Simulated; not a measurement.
The parent structure is SnS2 in the CdI2 type structure (space group P-3m1, No. 164; layered, stacked along the Cartesian z axis).

```
SnS2
1.0
    3.62603     0.00000     0.00000
   -1.81302     3.14024     0.00000
    0.00000     0.00000     5.57350
Sn S
1 2
Cartesian
  0.00000   0.00000   0.00000
  0.00000   2.09349   1.47381
  1.81302   1.04675   4.09969
```

Computed with PBEsol-D3(BJ) (PAW; 420 eV plane waves; Γ-centred 11×11×6 k-mesh; no spin-orbit coupling). Band edges are the extreme levels among the sampled k-points. The conduction-band edge is a mesh point, so the true minimum may lie nearby, and shifts smaller than the mesh spacing don't show.

For the base:

| Quantity | Value |
|---|---|
| Gap character | indirect, K–Γ (87 % along) → k = (0, 0.455, 1/3) in the run's primitive reciprocal basis |
| Lattice parameter a | 3.626 Å |

Modification: a hydrostatic pressure of 0.3 GPa.

Problem. Predict the new gap character.

Solution. The gap character remains indirect, K–Γ (87 % along) → k = (0, 0.455, 1/3) in the run's primitive reciprocal basis.

Problem. What happens to the lattice parameter a?

Solution. The lattice parameter a shrinks by 0.004 Å (3.626 Å → 3.622 Å).

Load acts through the strain it causes; cell and atoms are relaxed under it. Stability against distortions was not tested.
